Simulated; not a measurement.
TaSi2 (P6₄22, No. 181), treated with PBE-D4 (plane waves, PAW).

Run with plane-wave cutoff 500 eV, scalar-relativistic PAW data made under PBE.

Computed at the level's own relaxed cell.

**Question.** Predict the equilibrium volume per atom, equilibrium lattice constant a and lattice parameter c.

**Answer.** 
* **equilibrium volume per atom**: 14.33 Å³/atom
* **equilibrium lattice constant a**: 4.764 Å
* **lattice parameter c**: 6.558 Å

Spin–orbit coupling is not included.

It cost roughly 90 core-seconds of CPU time.

The program is an electronic-structure code.
